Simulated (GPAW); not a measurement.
Band structure of SnS2 (P-3m1, 3 atoms in the cell).

```
SnS2
1.0
    3.68607     0.00000     0.00000
   -1.84303     3.19223     0.00000
    0.00000     0.00000     6.24876
Sn S
1 2
Direct
  0.00000   0.00000   0.00000
  0.33333   0.66667   0.23465
  0.66667   0.33333   0.76535
```

Level of theory: PBE, GPAW PAW datasets PBE (gpaw-data 1.0.1) (plane waves; GPAW).

Settings: mode = pw; ecut = 550 eV; xc = PBE; kpts = 7 7 4; mesh shift (steps) = 0 0 0; occupations.name = fermi-dirac; occupations.width = 0.05 eV; nbands = -4; convergence.density = 1e-05 e/electron; convergence.bands = -2; symmetry.symmorphic = false; symmetry.tolerance = 0.0005; maxiter = 100; bandpath_npoints = 40.

The starting cell comes from a database of computed structures (which also holds hypothetical and non-ambient phases and stackings), without a prior relaxation at this level. Its lattice was rescaled by a random factor within 2.5 % of one.

Task: Predict the gap along the standard path and the places of the band edges.

Result: The gap along the path is 1.58 eV, from a point between Γ and M to a point between A|L and M|K; the smallest direct gap on it is 1.88 eV.

Levels in eV from the top of the valence band on the SCF mesh, bands 10 to 17:
| point | 10 | 11 | 12 | 13 | 14 | 15 | 16 | 17 |
|---|---|---|---|---|---|---|---|---|
| Γ | -0.51 | -0.18 | -0.18 | -0.07 | 2.01 | 3.76 | 5.45 | 5.45 |
| M | -2.30 | -2.25 | -0.61 | -0.19 | 1.73 | 4.65 | 6.30 | 6.42 |
| K | -3.39 | -3.00 | -0.92 | -0.92 | 2.41 | 6.91 | 6.91 | 7.67 |
| A | -0.55 | -0.55 | -0.11 | -0.11 | 2.91 | 3.79 | 5.32 | 5.32 |
| L | -2.23 | -1.70 | -0.47 | -0.36 | 1.59 | 4.86 | 5.86 | 6.49 |
| H | -3.66 | -3.20 | -0.31 | -0.31 | 3.01 | 5.70 | 5.70 | 7.30 |
